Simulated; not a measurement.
**What x(Nb) = 0.75, 8 atoms, I-42m does to VN**

Start from VN in the zinc blende structure (space group F-43m, No. 216; a = 4.383 Å; a model cell, its experimental status unchecked).

The other end (x = 1) is NbN in the zinc blende structure (space group F-43m, No. 216; a model cell, its experimental status unchecked): 13.16 Å³/atom, gap zero; this end may not be an ambient phase.

One thing is altered: a fraction x = 0.75 of the V sites is given to Nb, ordered in a cell of 8 atoms (starting symmetry I-42m) and fully relaxed.

Level of theory: PBEsol, scalar-relativistic without spin-orbit coupling. k-mesh 14×14×14 (Γ-centred); smearing 0.05 eV (Fermi–Dirac), for the changed cell.

The volume per atom increases by 1.93 Å³, from 10.52 Å³ to 12.45 Å³ and the density grows by 1.305 g/cm³ to 6.43 g/cm³. The shortest interatomic distance drops by 0.8 pm, from 189.8 pm to 189.0 pm and the band gap is still zero. The mixing energy amounts to 0.00 eV/atom (to 0.01 eV only: unlike meshes or grids) (against an end that may be hypothetical) and the deviation of the volume from the linear (Vegard-type) interpolation is -0.4 %. The mean first-shell distances comes out as V–N 1.890 Å (end compound 1.898 Å), Nb–N 2.049 Å (end compound 2.045 Å).

Final structure:

```
CELL_PARAMETERS angstrom
     -2.31776     2.31776     4.63608
      2.31776    -2.31776     4.63608
      2.31776     2.31776    -4.63608
ATOMIC_POSITIONS crystal
  N  0.38071 0.38071 0.52762
  N  0.85309 0.85309 0.47238
  N  0.14691 0.61929 0.00000
  N  0.61929 0.14691 0.00000
  Nb 0.75000 0.25000 0.50000
  Nb 0.25000 0.75000 0.50000
  V  0.50000 0.50000 0.00000
  Nb 0.00000 0.00000 0.00000
```

Cost of the whole job for the changed cell (relaxation, final SCF and bands): very roughly 20 core-minutes.

These are small ordered cells, not random alloys; other orderings at the same x differ. Stability against distortions was not tested. Starting moments died away, wholly or in part, for x(Nb) = 0.75, 8 atoms, I-42m and the base; another magnetic solution may exist. The final runs are not spin-polarised.
